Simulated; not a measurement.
## Hf: thickness series

Start from Hf in the hcp (Mg type) structure (space group P6_3/mmc, No. 194; a = 3.198 Å, c = 5.047 Å). Axes: x lies along a and z along c of the hexagonal cell.

Free-standing slabs (1 atom(s) a layer) normal to the z axis with 15 Å of vacuum; in-plane cell held at bulk.

Computed with r2SCAN (PAW, without spin-orbit coupling).

Notes on the quantities. excess energy per area of both faces: slab less bulk energy over the cell's area: twice a surface energy; uncertain by up to 0.1 J/m².

```csv
case,excess energy per area of both faces,shortest interatomic distance,thickness between the outermost nuclei
base,–,5.909 bohr,–
1 layer,–,6.043 bohr,–
2 layers,?,?,2.26 Å
3 layers,4.02 J/m²,5.765 bohr,4.86 Å
4 layers,3.9 J/m²,5.651 bohr,7.37 Å
5 layers,3.9 J/m²,5.673 bohr,9.88 Å
6 layers,3.9 J/m²,5.674 bohr,12.43 Å
7 layers,3.9 J/m²,5.674 bohr,14.95 Å
```

Question: Complete the table.

Answer: 
- 2 layers, excess energy per area of both faces: 3.70 J/m²
- 2 layers, shortest interatomic distance: 5.516 bohr

Slab and bulk use different k-meshes, which limits the precision of the excess energy. Stability against distortions was not tested. All final runs are without spin polarisation.
